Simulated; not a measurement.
# Computed paths: Cu vacancy in Cu3Pt (Pm-3m), neutral cell

Defect migration in Cu3Pt (Pm-3m): Cu vacancy, neutral cell. All values below come from PBE, PAW (plane waves to 420 eV).

Settings: 32 host sites, the relaxed PBE lattice, a 2×2×2 k-point mesh shifted by half a step, smearing 0.10 eV, spin-restricted, no image-charge correction. No zero-point or tunnelling terms. Spin-orbit coupling is left out. Forms of the defect that were not tried may lie lower.

Barriers: single points on a 4×4×4 k-point mesh shifted by half a step at the bands' geometries (they differ from the bands' own by up to 0.22 eV, and are uncertain by about as much).

```csv
Route,Start site over the lowest site run (eV),Hop (Å),Forward barrier (eV),Backward barrier (eV),Neighbours at the start,Neighbours at the saddle,Saddle order,"Forward, on the band's own sampling (eV)"
one Cu atom jumps into the vacancy from a nearby Cu site,0.00,2.59,0.76,0.76,"2 Cu at 2.61, 2 Cu at 2.64, 2 Cu at 2.64, Cu at 2.66; 2 Pt at 2.61, 2 Pt at 2.64 Å","2 Cu at 2.37, 2 Cu at 2.72, 2 Cu at 3.06; 2 Pt at 2.49 Å","not checked, on a symmetry element",0.83
one Pt neighbour of the other sublattice jumps into the vacancy and becomes an antisite,0.00,2.51,1.24,0.76,"4 Cu at 2.61, 2 Cu at 2.64, 4 Cu at 2.65, Cu at 2.66 Å","4 Cu at 2.47, 2 Cu at 2.90; 2 Pt at 2.88 Å","not checked, on a symmetry element",1.41
```

Paths come from nudged elastic bands with a climbing image. Of the routes that converged and passed our checks, the lowest saddle point lies 0.76 eV above the lowest of the sites run (one Cu atom jumps into the vacancy from a nearby Cu site); other sites, such as split forms, and other routes may lie lower. A band can be held on a symmetry element, so unchecked saddle points there may be too high.

The whole set of runs took around 1.8 core-hours (rough).
